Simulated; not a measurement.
The reference is InSb in the zinc blende structure (space group F-43m, No. 216; a = 6.556 Å). Axes: x, y, z lie along the cube axes.

Method: r2SCAN, without spin-orbit coupling.

Before the change:

Shortest interatomic distance: 5.365 bohr
Pressure: 0.0 GPa
Valley order: Γ 0.02 eV; L along ⟨111⟩ 0.77 eV; a point along ⟨100⟩, about 0.8 Å⁻¹ from Γ 1.48 eV

Now apply this change: compressive biaxial strain of 0.81 % in the plane normal to [001], as in epitaxy on a mismatched substrate; the out-of-plane cell vector and the atoms relax.

**Question.** What does the calculation give for the shortest interatomic distance, pressure, energy relative to the base and valley order after the change?

**Answer.** The shortest interatomic distance shrinks by 0.0135 bohr, from 5.365 bohr to 5.351 bohr; the pressure (mean of the normal stresses, compression positive) goes from zero to 0.3 GPa; the energy goes up by 0.9 meV/atom; the valley order (the lowest conduction-band minima on the path, energy above the VBM, named in the base's zone) changes from Γ 0.02 eV; L along ⟨111⟩ 0.77 eV; a point along ⟨100⟩, about 0.8 Å⁻¹ from Γ 1.48 eV to Γ 0.04 eV; L along [111] 0.76 eV; a point along [010], about 0.8 Å⁻¹ from Γ 1.40 eV; a point along [001], about 0.8 Å⁻¹ from Γ 1.53 eV.

With Sb present, leaving out spin-orbit coupling can change the band edges. Whether these cells are dynamically stable was not tested. The final runs are not spin-polarised. The gaps at Γ, 0.02 and 0.04 eV, are smaller than the smearing width of 0.05 eV.
